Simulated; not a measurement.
# PBE against r2SCAN: Al, biaxial strain −3.83 %, plane normal [111], relaxed out of plane

Base system: Al in the fcc (Cu type) structure (space group Fm-3m, No. 225; a = 4.0408 Å; relaxed with 0.1 eV smearing). Axes: x, y, z lie along the cube axes.

(Cell as relaxed with PBE.)

Levels (PAW, earlier PAW set): PBE (420 eV, no spin-orbit coupling); r2SCAN (500 eV, scalar-relativistic without spin-orbit coupling).

Each level relaxes its own structure.

```csv
base,PBE,r2SCAN
volume per atom,16.49 Å³,15.91 Å³
lattice parameter a,4.041 Å,3.992 Å
band gap,zero,zero
```

Modification: compressive biaxial strain of 3.83 % in the plane normal to [111], as in epitaxy on a mismatched substrate; the out-of-plane cell vector and the atoms relax.

| quantity | PBE | r2SCAN |
|---|---|---|
| energy relative to the base (free energy F) | +23 meV/atom | ___ |
| volume per atom | 15.79 Å³ | ___ |

Predict the r2SCAN column.


- energy relative to the base (free energy F), r2SCAN: +29 meV/atom
- volume per atom, r2SCAN: 15.16 Å³

PBE's energy relative to the base lies 6.3 meV/atom below r2SCAN's; PBE's volume per atom lies 0.63 Å³ above r2SCAN's (4.2 %). Neither level is exact; r2SCAN is the comparison here, not a measurement.

No phonon test of stability was made.
